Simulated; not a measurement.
A structure of alpha cristobalite (0 0 1) on monoclinic HfO2 (0 0 1) (film strained to the substrate, started from cuts of the bulks and a machine-learned relaxation; slabs Hf12O24 and Si7O16, which can lie off the formulas) off equilibrium:

```yaml
crystal:
  lattice:
    - [5.21201, 0.00000, -0.02586]
    - [0.00000, 5.16153, -0.00196]
    - [1.14171, 1.70805, 32.01840]
  atoms:
    - { symbol: Hf, position: [0.40930, 0.02302, 0.09721] }
    - { symbol: Hf, position: [0.44472, 0.54872, 0.03612] }
    - { symbol: Hf, position: [0.89461, 0.59551, 0.11218] }
    - { symbol: Hf, position: [0.98229, 0.09479, 0.17956] }
    - { symbol: O, position: [0.12279, 0.25745, 0.12182] }
    - { symbol: O, position: [0.75841, 0.42473, 0.17063] }
    - { symbol: O, position: [0.64682, 0.34402, 0.08646] }
    - { symbol: O, position: [0.31890, 0.18598, 0.03916] }
    - { symbol: O, position: [0.68726, 0.88987, 0.14333] }
    - { symbol: O, position: [0.19714, 0.79472, 0.15158] }
    - { symbol: O, position: [0.19117, 0.71458, 0.07175] }
    - { symbol: O, position: [0.68627, 0.80374, 0.06335] }
    - { symbol: Hf, position: [0.38369, 0.15258, 0.26241] }
    - { symbol: Hf, position: [0.47704, 0.65722, 0.19447] }
    - { symbol: Hf, position: [0.87972, 0.71495, 0.27653] }
    - { symbol: Hf, position: [0.95348, 0.21240, 0.34441] }
    - { symbol: O, position: [0.09769, 0.38033, 0.28668] }
    - { symbol: O, position: [0.73572, 0.54726, 0.33525] }
    - { symbol: O, position: [0.60270, 0.48760, 0.25314] }
    - { symbol: O, position: [0.25975, 0.31889, 0.20439] }
    - { symbol: O, position: [0.66385, 0.00839, 0.30606] }
    - { symbol: O, position: [0.17450, 0.91831, 0.31479] }
    - { symbol: O, position: [0.17441, 0.85823, 0.23329] }
    - { symbol: O, position: [0.68779, 0.94788, 0.22449] }
    - { symbol: Hf, position: [0.35727, 0.26644, 0.42725] }
    - { symbol: Hf, position: [0.44954, 0.77066, 0.35936] }
    - { symbol: Hf, position: [0.85326, 0.85139, 0.43997] }
    - { symbol: Hf, position: [0.88618, 0.28807, 0.50795] }
    - { symbol: O, position: [0.08699, 0.52652, 0.45595] }
    - { symbol: O, position: [0.79791, 0.66334, 0.50025] }
    - { symbol: O, position: [0.57411, 0.60906, 0.41857] }
    - { symbol: O, position: [0.22286, 0.44190, 0.37016] }
    - { symbol: O, position: [0.63709, 0.13667, 0.46783] }
    - { symbol: O, position: [0.12974, 0.06584, 0.47371] }
    - { symbol: O, position: [0.14361, 0.97470, 0.39561] }
    - { symbol: O, position: [0.65363, 0.07257, 0.38744] }
    - { symbol: Si, position: [0.30882, 0.65690, 0.71147] }
    - { symbol: Si, position: [0.86624, 0.24959, 0.59746] }
    - { symbol: Si, position: [0.81953, 0.73344, 0.65533] }
    - { symbol: Si, position: [0.35540, 0.13883, 0.76792] }
    - { symbol: O, position: [0.33373, 0.85499, 0.74887] }
    - { symbol: O, position: [0.53229, 0.71995, 0.67624] }
    - { symbol: O, position: [0.87165, 0.01930, 0.63340] }
    - { symbol: O, position: [0.02776, 0.68492, 0.69155] }
    - { symbol: O, position: [0.10439, 0.25488, 0.56236] }
    - { symbol: O, position: [0.33800, 0.36095, 0.73040] }
    - { symbol: O, position: [0.64667, 0.21826, 0.56216] }
    - { symbol: O, position: [0.84670, 0.51981, 0.62047] }
    - { symbol: Si, position: [0.26384, 0.54849, 0.93302] }
    - { symbol: Si, position: [0.84514, 0.19371, 0.82464] }
    - { symbol: Si, position: [0.77507, 0.67595, 0.88103] }
    - { symbol: O, position: [0.34112, 0.64779, 0.97795] }
    - { symbol: O, position: [0.47863, 0.63850, 0.89747] }
    - { symbol: O, position: [0.80619, 0.96993, 0.86144] }
    - { symbol: O, position: [0.97771, 0.63246, 0.91858] }
    - { symbol: O, position: [0.12552, 0.16863, 0.80222] }
    - { symbol: O, position: [0.27526, 0.23019, 0.94309] }
    - { symbol: O, position: [0.62888, 0.16642, 0.78983] }
    - { symbol: O, position: [0.82922, 0.47642, 0.84423] }
```

All values below come from PBE (plane waves to 420 eV, PAW). Scalar-relativistic, without spin–orbit coupling; the runs are not spin-polarised. Its k-point mesh 5×5×1, Fermi–Dirac width 0.05 eV.

What forces act on the atoms (eV/Å, in the order given), and what is the pressure?


```json
[
 {"atom": "Hf1", "Fx": "-0.205", "Fy": "0.149", "Fz": "-0.108"},
 {"atom": "Hf2", "Fx": "-0.018", "Fy": "-0.018", "Fz": "-0.198"},
 {"atom": "Hf3", "Fx": "0.113", "Fy": "-0.154", "Fz": "-0.290"},
 {"atom": "Hf4", "Fx": "-0.059", "Fy": "-0.128", "Fz": "0.380"},
 {"atom": "O5", "Fx": "-0.078", "Fy": "0.183", "Fz": "0.041"},
 {"atom": "O6", "Fx": "-0.010", "Fy": "-0.126", "Fz": "0.017"},
 {"atom": "O7", "Fx": "0.256", "Fy": "-0.225", "Fz": "0.231"},
 {"atom": "O8", "Fx": "0.036", "Fy": "0.190", "Fz": "0.137"},
 {"atom": "O9", "Fx": "-0.119", "Fy": "0.139", "Fz": "0.052"},
 {"atom": "O10", "Fx": "0.021", "Fy": "-0.117", "Fz": "-0.137"},
 {"atom": "O11", "Fx": "-0.147", "Fy": "-0.037", "Fz": "-0.041"},
 {"atom": "O12", "Fx": "0.079", "Fy": "-0.109", "Fz": "-0.093"},
 {"atom": "Hf13", "Fx": "0.098", "Fy": "-0.101", "Fz": "0.159"},
 {"atom": "Hf14", "Fx": "-0.069", "Fy": "0.031", "Fz": "0.022"},
 {"atom": "Hf15", "Fx": "0.044", "Fy": "0.076", "Fz": "-0.279"},
 {"atom": "Hf16", "Fx": "-0.052", "Fy": "-0.103", "Fz": "-0.094"},
 {"atom": "O17", "Fx": "-0.023", "Fy": "0.139", "Fz": "0.012"},
 {"atom": "O18", "Fx": "0.001", "Fy": "-0.176", "Fz": "0.137"},
 {"atom": "O19", "Fx": "-0.041", "Fy": "-0.141", "Fz": "0.033"},
 {"atom": "O20", "Fx": "-0.045", "Fy": "0.160", "Fz": "-0.090"},
 {"atom": "O21", "Fx": "-0.092", "Fy": "0.165", "Fz": "0.213"},
 {"atom": "O22", "Fx": "0.100", "Fy": "-0.155", "Fz": "0.000"},
 {"atom": "O23", "Fx": "-0.099", "Fy": "-0.154", "Fz": "-0.134"},
 {"atom": "O24", "Fx": "0.101", "Fy": "0.187", "Fz": "0.062"},
 {"atom": "Hf25", "Fx": "-0.308", "Fy": "0.098", "Fz": "0.635"},
 {"atom": "Hf26", "Fx": "-0.071", "Fy": "0.093", "Fz": "-0.385"},
 {"atom": "Hf27", "Fx": "0.399", "Fy": "-0.496", "Fz": "0.455"},
 {"atom": "Hf28", "Fx": "0.433", "Fy": "0.137", "Fz": "0.167"},
 {"atom": "O29", "Fx": "0.101", "Fy": "0.491", "Fz": "-0.409"},
 {"atom": "O30", "Fx": "-0.089", "Fy": "0.108", "Fz": "0.061"},
 {"atom": "O31", "Fx": "-0.128", "Fy": "-0.087", "Fz": "-0.141"},
 {"atom": "O32", "Fx": "-0.019", "Fy": "0.200", "Fz": "0.006"},
 {"atom": "O33", "Fx": "-0.195", "Fy": "-0.046", "Fz": "0.150"},
 {"atom": "O34", "Fx": "-0.035", "Fy": "-0.393", "Fz": "-0.068"},
 {"atom": "O35", "Fx": "-0.072", "Fy": "-0.062", "Fz": "-0.215"},
 {"atom": "O36", "Fx": "-0.007", "Fy": "0.160", "Fz": "0.128"},
 {"atom": "Si37", "Fx": "0.069", "Fy": "0.038", "Fz": "0.192"},
 {"atom": "Si38", "Fx": "0.165", "Fy": "0.071", "Fz": "-0.051"},
 {"atom": "Si39", "Fx": "0.060", "Fy": "-0.077", "Fz": "0.091"},
 {"atom": "Si40", "Fx": "-0.026", "Fy": "0.027", "Fz": "-0.096"},
 {"atom": "O41", "Fx": "0.019", "Fy": "-0.039", "Fz": "0.032"},
 {"atom": "O42", "Fx": "0.016", "Fy": "0.038", "Fz": "-0.173"},
 {"atom": "O43", "Fx": "-0.031", "Fy": "-0.072", "Fz": "0.084"},
 {"atom": "O44", "Fx": "-0.070", "Fy": "0.005", "Fz": "-0.054"},
 {"atom": "O45", "Fx": "-0.208", "Fy": "-0.061", "Fz": "-0.045"},
 {"atom": "O46", "Fx": "-0.004", "Fy": "-0.007", "Fz": "-0.090"},
 {"atom": "O47", "Fx": "0.002", "Fy": "0.025", "Fz": "-0.204"},
 {"atom": "O48", "Fx": "-0.010", "Fy": "0.143", "Fz": "0.070"},
 {"atom": "Si49", "Fx": "0.214", "Fy": "-1.144", "Fz": "0.261"},
 {"atom": "Si50", "Fx": "-0.037", "Fy": "-0.035", "Fz": "-0.270"},
 {"atom": "Si51", "Fx": "-0.005", "Fy": "-0.013", "Fz": "-0.248"},
 {"atom": "O52", "Fx": "0.083", "Fy": "0.319", "Fz": "0.118"},
 {"atom": "O53", "Fx": "0.095", "Fy": "0.148", "Fz": "-0.163"},
 {"atom": "O54", "Fx": "0.042", "Fy": "-0.014", "Fz": "0.186"},
 {"atom": "O55", "Fx": "-0.208", "Fy": "0.114", "Fz": "-0.055"},
 {"atom": "O56", "Fx": "-0.008", "Fy": "0.029", "Fz": "0.165"},
 {"atom": "O57", "Fx": "-0.077", "Fy": "0.538", "Fz": "-0.333"},
 {"atom": "O58", "Fx": "0.081", "Fy": "0.003", "Fz": "0.056"},
 {"atom": "O59", "Fx": "0.036", "Fy": "0.084", "Fz": "0.108"}
]
```

Pressure: 1.49 GPa.
